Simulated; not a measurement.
For TiSi₂ (model structure, started from the C49 type, Cmcm, No. 63, 6 atoms in the cell), PBEsol (plane waves, PAW) gives:

| Quantity | Result |
|---|---|
| bulk modulus | 138 GPa |
| cohesive energy | 5.91 eV/atom |

What does r²SCAN (PAW) give for the same quantities?


- bulk modulus: 130 GPa (shrinks by 5.8 %)
- cohesive energy: 5.22 eV/atom (drops by 0.69 eV/atom)

Changes are worked out from the printed values.

Unless a cell is named, each level is at its own relaxed cell (PBEsol 13.91, r²SCAN 14.17 Å³/atom).

The crystal itself was run without spin with PBEsol, r²SCAN; a magnetic state was not tried in these runs.

Caveats: the bulk modulus is −V dP/dV from two relaxed cells at ±2 % in volume (PBEsol, r²SCAN). The program's density-functional and Hartree–Fock values are scalar-relativistic unless marked +SOC, with PAW data made under PBE.

A model structure was made by putting elements into a prototype or built by hand; it is no filed structure, need not be a known phase, and can be a saddle point held by its symmetry.

The program is an electronic-structure code.
